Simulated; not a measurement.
# ZrS2: response to strain

The parent structure is ZrS2 in the CdI2 type structure (space group P-3m1, No. 164; a = 3.635 Å, c = 5.720 Å; layered, stacked along the Cartesian z axis). Axes: x lies along a and z along c of the hexagonal cell.

Strains are applied to the cell and any free atomic positions relax; under biaxial strain the out-of-plane vector relaxes too.

Levels (PAW): PBE-D3(BJ) (420 eV, scalar-relativistic without spin-orbit coupling); HSE06 (420 eV, spin-orbit coupling left out); PBE+SOC (420 eV, spin-orbit coupling included); r2SCAN (500 eV, no spin-orbit coupling).

Band gaps by level, all at the geometries relaxed with PBE-D3(BJ):

```tsv
case	PBE-D3(BJ)	HSE06	PBE+SOC	r2SCAN
base	0.66 eV	1.42 eV	0.65 eV	0.96 eV
biaxial strain +0.50 %, plane normal [001], relaxed out of plane	0.69 eV	1.46 eV	0.68 eV	0.99 eV
isotropic strain +0.89 %	0.78 eV	1.55 eV	0.77 eV	[?]
isotropic strain +1.10 %	0.80 eV	[?]	0.79 eV	–
uniaxial strain ε_xx = −4.52 %	0.30 eV	[?]	0.27 eV	[?]
uniaxial strain ε_xx = +5.75 %	0.81 eV	1.59 eV	0.80 eV	1.11 eV
```

Question: Some entries are withheld; estimate them.

Answer: 
- isotropic strain +0.89 %, r2SCAN: 1.08 eV
- isotropic strain +1.10 %, HSE06: 1.58 eV
- uniaxial strain ε_xx = −4.52 %, HSE06: 1.01 eV
- uniaxial strain ε_xx = −4.52 %, r2SCAN: 0.59 eV

Single points use the geometry relaxed with PBE-D3(BJ). HSE06 gaps are upper bounds (no full band path). The spin-orbit shifts are approximate. Whether these cells are dynamically stable was not tested. A zero or small gap of ZrS2 under uniaxial strain ε_xx = −4.52 % can be the functional's error rather than a property of the material.
